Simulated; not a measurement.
Effect of tensor shear ε_yz = −1.25 % on CsPbBr3

Start from CsPbBr3 in the cubic perovskite structure (space group Pm-3m, No. 221; a = 5.8721 Å). Axes: x, y, z lie along the cube axes.

One thing is altered: tensor shear ε_yz = −1.25 % (engineering shear γ = -0.0250), atoms relaxed at fixed cell.

Computed with DFT with PBEsol, PAW potentials and a 420 eV plane-wave cutoff, no spin-orbit coupling. Γ-centred 6×6×6 mesh, Fermi–Dirac width 0.05 eV.

```json
[
 {"quantity": "space group", "base": "Pm-3m (No. 221)", "changed": "Cmmm (No. 65)", "shift": "–"},
 {"quantity": "shortest interatomic distance", "base": "2.936 Å", "changed": "2.936 Å", "shift": "0.000 Å"},
 {"quantity": "energy relative to the base (free energy F)", "base": "0 meV/atom", "changed": "+0.3 meV/atom", "shift": "+0.3 meV/atom"},
 {"quantity": "pressure (mean of the normal stresses, compression positive)", "base": "0.0 kbar", "changed": "0.0 kbar", "shift": "0.0 kbar"},
 {"quantity": "band gap", "base": "1.43 eV", "changed": "1.39 eV", "shift": "-0.04 eV"},
 {"quantity": "gap character", "base": "direct at R", "changed": "direct at T (the base's R)", "shift": "–"},
 {"quantity": "hole mass", "base": "0.13 mₑ (at R)", "changed": "0.13 mₑ (at T)", "shift": "–"},
 {"quantity": "valley order (the lowest conduction-band minima on the path, energy above the VBM, named in the base's zone)", "base": "R along ⟨111⟩ 1.43 eV; Γ 2.88 eV", "changed": "R along [111] 1.39 eV; Γ 2.88 eV", "shift": "–"},
 {"quantity": "stress (xx, yy, zz, yz, xz, xy; compression positive)", "base": "–", "changed": "(0.00, 0.00, 0.00, 0.10, 0.00, 0.00) GPa", "shift": "–"}
]
```

Final structure:

```xyz
5
Lattice="5.8721 0.0000 0.0000 0.0000 5.8721 -0.0734 0.0000 -0.0734 5.8721" Properties=species:S:1:pos:R:3 pbc="T T T"
Cs     0.0000     0.0000     0.0000
Pb     2.9360     2.8993     2.8993
Br     0.0000     2.8993     2.8993
Br     2.9360     2.9360    -0.0367
Br     2.9360    -0.0367     2.9360
```

With Pb present, leaving out spin-orbit coupling can change the band edges. The cells carry an imposed strain or load. Effective masses come from finite differences of ±0.01 Å⁻¹. Whether these cells are dynamically stable was not tested. Many cubic perovskites are stable only at high temperature; tilts and polar distortions were not tested. This is not the structure that CsPbBr3 has at room temperature and ambient pressure. k-point labels follow each cell's own Brillouin zone.
